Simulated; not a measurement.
**Fault energy along a straight shift: bcc W, (110) plane**

A periodic column of 6 atoms of bcc W, 13.5 Å high, is shifted on one (110) plane along ½⟨111⟩ by a part s of the full lattice translation (2.76 Å), the usual slip system of bcc metals. Atoms relax along the normal alone. The height of the cell is held, which stores elastic energy in the column and can raise γ by a tenth or more near the midpoint. γ counts from the perfect crystal, is rounded to 10 mJ/m² and is symmetric about s = 0.5. Two Fourier terms, γ = A·sin²(πs) + B·sin²(2πs), make γ/x = (A + 4B) - 4B·x a line in x = sin²(πs), since sin²(2πs) = 4x(1 - x). Method: PBE (plane waves to 420 eV, PAW). All rows share a 16×16×3 k mesh and Fermi-Dirac smearing of 0.1 eV (energies taken to zero smearing), without spin polarisation or spin-orbit coupling. Tilting the cell moves the k points along the normal.

```csv
s,x,γ/x (J/m²),γ (mJ/m²)
0.10,0.095,2.63,250
0.16,0.232,2.50,580
0.22,0.406,2.29,930
0.28,0.594,2.10,1250
0.34,0.768,1.95,1500
0.50,1.000,?,?
```

Question: Using a straight line, estimate the missing γ/x at x = 1.000 from the other rows, showing the fit.

Answer: With u = x - 0.42, the rows have u = -0.32500, -0.18800, -0.01400, 0.17400, 0.34800. Means: u -0.0010000, γ/x 2.294. About the means, the sum of products is -0.30134 and the sum of squares of u is 0.29254; the slope is their ratio. Least squares gives γ/x = 2.293 - 1.030·u. Residuals (row less fit): 0.002, 0.013, -0.017, -0.014, 0.015; standard error 0.017 (degrees of freedom: 3). The slope is -4B, so B = 0.26 J/m². At the withheld row, u = 0.58000, so γ/x = 2.293 - 1.030 × 0.58000 = 1.696 J/m². The calculation gives 1.80 J/m², 0.104 J/m² above the prediction (12.5 % of the range of γ/x in the table). The row lies outside the fitted rows, so this is an extrapolation.

A run at s = 0.41 isn't shown. The withheld row is the midpoint of the path, where γ/x = γ = A; a path off this straight line can cost less. Only series are tabulated that rise all the way to the midpoint and whose fitted rows scatter about the line by under 15 % of the table's range (standard error). Where residuals curve, a third Fourier term may be missing.

Each row is one calculation, so residuals can be the form's limits or numerical noise.
